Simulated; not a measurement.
Consider ZnSiP2 in the chalcopyrite structure (space group I-42d, No. 122; a = 5.3775 Å, c = 10.4661 Å). Axes: x, y, z lie along a, b, c of the conventional cell.

Calculations: DFT with r2SCAN, PAW potentials and a 500 eV plane-wave cutoff, spin-orbit coupling left out.

Strains are applied to the cell and any free atomic positions relax.

One change was made to it. Results:

| quantity | base | after |
|---|---|---|
| valence-band top at Γ (three highest levels, from the VBM) | 0.00, -0.13, -0.13 eV | 0.00, -0.24, -0.24 eV |
| gap character | direct at Γ | direct at Γ |
| band gap | 1.55 eV | 1.33 eV |
| shortest interatomic distance | 2.256 Å | 2.240 Å |

What was done to the base?
(A) uniaxial strain ε_zz = −0.49 %
(B) strain tensor (xx, yy, zz, yz, xz, xy) = (−0.18, +1.11, −0.25, +0.55, +0.74, −0.27) %
(C) isotropic strain +3.93 %
(D) uniaxial strain ε_zz = −2.25 %

D, uniaxial strain ε_zz = −2.25 %. For comparison, the band gap in the other runs: uniaxial strain ε_zz = −0.49 % gives 1.51 eV; isotropic strain +3.93 % gives 1.81 eV; strain tensor (xx, yy, zz, yz, xz, xy) = (−0.18, +1.11, −0.25, +0.55, +0.74, −0.27) % gives 1.48 eV.

Whether these cells are dynamically stable was not tested. Labels are those of the standard path for the cell's own space group.
